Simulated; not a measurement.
# MoTe2: response to strain

Consider MoTe2 (space group P6_3/mmc, No. 194; layered, stacked along the Cartesian z axis).

```
CELL_PARAMETERS angstrom
      3.43402     0.00000     0.00000
     -1.71701     2.97395     0.00000
      0.00000     0.00000    13.32941
ATOMIC_POSITIONS crystal
  Te 0.66667 0.33333 0.38621
  Te 0.33333 0.66667 0.88621
  Te 0.33333 0.66667 0.61379
  Te 0.66667 0.33333 0.11379
  Mo 0.66667 0.33333 0.75000
  Mo 0.33333 0.66667 0.25000
```

Cartesian axes are those of the cell as printed.

Strains are applied to the cell, with its other strains held at zero, and any free atomic positions relax.

Calculations: PBEsol-D3(BJ) (PAW; 420 eV plane waves; no spin-orbit coupling).

Notes on the quantities. pressure: mean of the normal stresses, compression positive; energy relative to the base: free energy F.

| change | pressure | volume per atom | energy relative to the base |
|---|---|---|---|
| base | 0.00 GPa | 22.69 Å³ | 0 meV/atom |
| uniaxial strain ε_xx = +1.80 % | -1.21 GPa | 23.10 Å³ | +3.4 meV/atom |
| uniaxial strain ε_xx = +2.40 % | -1.58 GPa | 23.23 Å³ | +5.9 meV/atom |
| uniaxial strain ε_xx = +3.00 % | -1.93 GPa | 23.37 Å³ | +9.1 meV/atom |

Stability against distortions was not tested.
